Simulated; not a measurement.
A computed series for CoBiO3: response to strain

Take CoBiO3 (space group P4mm, No. 99; a = 3.6802 Å, c = 4.1317 Å; non-magnetic; a cell from a computed database, its experimental status unchecked) as the base. Axes: x, y, z lie along a, b, c of the conventional cell.

Strains are applied to the cell and any free atomic positions relax; under biaxial strain the out-of-plane vector relaxes too.

Method: PBEsol, PAW, 420 eV (spin-orbit coupling left out).

Notes on the quantities. pressure: mean of the normal stresses, compression positive.

| change | volume per atom | pressure |
|---|---|---|
| base | 11.19 Å³ | 0.0 GPa |
| biaxial strain −3.44 %, plane normal [001], relaxed out of plane | ___ | ___ |
| biaxial strain −3.37 %, plane normal [001], relaxed out of plane | 11.00 Å³ | 8.4 GPa |
| biaxial strain +1.69 %, plane normal [001], relaxed out of plane | ___ | -3.0 GPa |
| isotropic strain +2.01 % | 11.88 Å³ | ___ |

Q: Some entries are withheld; estimate them.

A: 
- biaxial strain −3.44 %, plane normal [001], relaxed out of plane, volume per atom: 10.99 Å³
- biaxial strain −3.44 %, plane normal [001], relaxed out of plane, pressure: 8.6 GPa
- biaxial strain +1.69 %, plane normal [001], relaxed out of plane, volume per atom: 11.25 Å³
- isotropic strain +2.01 %, pressure: -7.8 GPa

Without a gap, meshes like the base's 13×13×11 leave anisotropic stresses uncertain by several tenths of a GPa, and small strain energies with them. Whether these cells are dynamically stable was not tested. Starting moments died away, wholly or in part, for the base; another magnetic solution may exist. No Hubbard U is applied and the magnetic state is the run's own (CoBiO3 not spin-polarised; CoBiO3 non-magnetic); other magnetic orders, which need larger cells, were not tried and can change the gap. All final runs are without spin polarisation.
